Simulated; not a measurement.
Tb: element substitutions

Base system: Tb in the hcp (Mg type) structure (space group P6_3/mmc, No. 194; ferromagnetic).

```
Tb
1.0
    3.47068     0.00000     0.00000
   -1.73534     3.00570     0.00000
    0.00000     0.00000     5.57086
Tb
2
Direct
  0.33333   0.66667   0.75000
  0.66667   0.33333   0.25000
```

Each row replaces one element on all its sites; cell and atoms are relaxed.

All numbers come from PBEsol (plane waves to 420 eV, PAW, no spin-orbit coupling), earlier PAW set.

```csv
variant,shortest interatomic distance,c/a ratio
base,3.431 Å,1.605
Tb → Hf,3.095 Å,1.583
Tb → La,…,…
Tb → Mg,3.166 Å,1.639
```

Complete the table.


- Tb → La, shortest interatomic distance: 3.641 Å
- Tb → La, c/a ratio: 1.648

The magnetic state is the one reached from the starting moments; the real material's order can differ, and small cells can't hold many antiferromagnetic ones. The 4f electrons are in the valence with no U and their state was not checked, so volumes and moments can be off. No phonon test of stability was made. Spin-polarised in the final run: base; the other runs are not.

The program is a code for electronic structure.
